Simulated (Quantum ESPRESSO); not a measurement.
# Relaxation of the atoms of SiTe2 (P1, 3 atoms in the cell) at several settings

```
SiTe2
1.0
    3.80047     0.00000     0.00000
   -1.90023     3.29130     0.00000
    0.00000     0.00000     7.07909
Si Te
1 2
Cartesian
  0.03719   0.02171   0.00340
 -0.05801   2.20800   5.44643
  1.92106   1.06160   1.62927
```

Base: PBEsol, GBRV 1.5 ultrasoft (PBESOL) pseudopotentials run with Quantum ESPRESSO 7.5. Its settings: ecutwfc = 40 Ry; ecutrho = 200 Ry; occupations = smearing; smearing = marzari-vanderbilt; degauss = 0.0036749 Ry; potentials = {Si: si_pbesol_v1.uspp.F.UPF, Te: te_pbesol_v1.uspp.F.UPF}; K_POINTS = automatic 8 8 4 0 0 0; conv_thr = 1e-11 Ry. Starting volume 29.52 Å³ per atom.

Each line gives the change from the base single point and the result:

- atoms moved at random; calculation: scf → relax; tprnfor: true → default; tstress: true → default; forc_conv_thr: default → 0.0012 Ry/bohr: largest force (vector length) 0.028 eV/Å; relaxation steps 9; free energy against the base single point -4.9 meV/atom.
- atoms moved at random; calculation: scf → relax; tprnfor: true → default; tstress: true → default; forc_conv_thr: default → 0.00019 Ry/bohr: largest force (vector length) 0.005 eV/Å; relaxation steps 14; free energy against the base single point -5.0 meV/atom.
- atoms moved at random; calculation: scf → relax; tprnfor: true → default; tstress: true → default; conv_thr: 1e-11 Ry → 7.3e-05 Ry; forc_conv_thr: default → 0.0012 Ry/bohr: largest force (vector length) 0.028 eV/Å; relaxation steps 9; free energy against the base single point -4.9 meV/atom.

The starting cell comes from a database of computed structures (which also holds hypothetical and non-ambient phases and stackings), without a prior relaxation at this level. Its atoms were displaced at random from the sites of space group no. 164. The run gives no clean gap (levels at the Fermi energy touch, overlap or are partly filled at this smearing), which alone does not show that the compound is a metal.
